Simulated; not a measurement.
Substrate model: beta-cristobalite SiO2(111) with single silanols, 2x2 cell, lowest Si atoms H-capped and held; cell 10.3 x 10.3 Å at 60°; in-plane lattice constant set by hand; about 7 Å thick over the host's atoms, 24 atoms held. All values below come from PBE-D3(BJ) (plane waves to 420 eV, PAW). Sampling: 1x1x1 k points. The slab states were run without spin polarisation. Slab thickness, cell and mesh are as stated and are not converged limits. Energies are static: no zero-point or thermal part. Each state was relaxed from one prepared geometry.

End state of this step: H2O attacks the fragment of BF3 (twice exchanged) and HF forms. Atoms near the product:

| atom | x (Å) | y (Å) | z (Å) |
|---|---|---|---|
| Si(0) | 10.227 | 0.191 | 7.543 |
| Si(8) | 5.198 | 0.056 | 7.683 |
| Si(9) | 7.714 | 1.399 | 6.371 |
| O(16) | 10.360 | -1.442 | 7.384 |
| O(18) | 9.227 | 0.763 | 6.399 |
| O(34) | 6.679 | 0.747 | 7.436 |
| O(48) | 9.485 | 0.918 | 8.900 |
| O(50) | 8.240 | 3.102 | 8.784 |
| O(54) | 5.040 | -0.198 | 9.277 |
| H(55) | 5.888 | -0.266 | 9.762 |
| B(a0) | 9.304 | 2.303 | 9.196 |
| F(a3) | 7.669 | -0.428 | 10.276 |
| O(c0) | 10.268 | 2.844 | 10.014 |
| H(c1) | 8.329 | 0.036 | 9.756 |
| H(c2) | 10.040 | 3.759 | 10.254 |

Question: What energy does it take to move HF into the gas, one a cell, with the surface relaxed behind it, and what are its closest contacts before it leaves?

Answer: 0.48 eV. Its closest contacts to the rest of the cell: H(c1)...O(48) 1.69 Å, F(a3)...H(55) 1.86 Å, H(c1)...H(55) 2.46 Å.

The cristobalite slab is an idealised model of a hydroxylated silica surface, not a relaxed bulk phase.
